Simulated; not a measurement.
**Point defect Sb on the Sn site (Sb_Sn) in beta tin**

Level of theory: PBE, PAW (plane waves to 420 eV). Details: 32-site cell; 5×5×3 Γ-centred k-points; start: the Sn site; no spin–orbit coupling; energies good to tenths of an eV; the relaxation kept the symmetry of the starting site.

Neighbours after relaxation, in Å: of the Sb atom: Sn 3.08, Sn 3.08, Sn 3.08, Sn 3.08, Sn 3.23, Sn 3.23.

Formation energies E_f are those of the neutral cell. Chemical conditions: host crystal and elements as references (Δμ(Sn) = 0.00 eV, Δμ(Sb) = 0.00 eV; Sb taken from its element, since no compound that bounds it was computed at this level; only phases computed here count, gases as isolated molecules at 0 K). Reference phases: Sb: rhombohedral Sb, Sn: beta tin.

```tsv
charge	moment (μB)	largest move off a lattice site (Å)	E_f, host crystal and elements as references (eV)
0	not spin-polarised	0.02	0.07
```

All states together cost roughly 22 core-minutes.
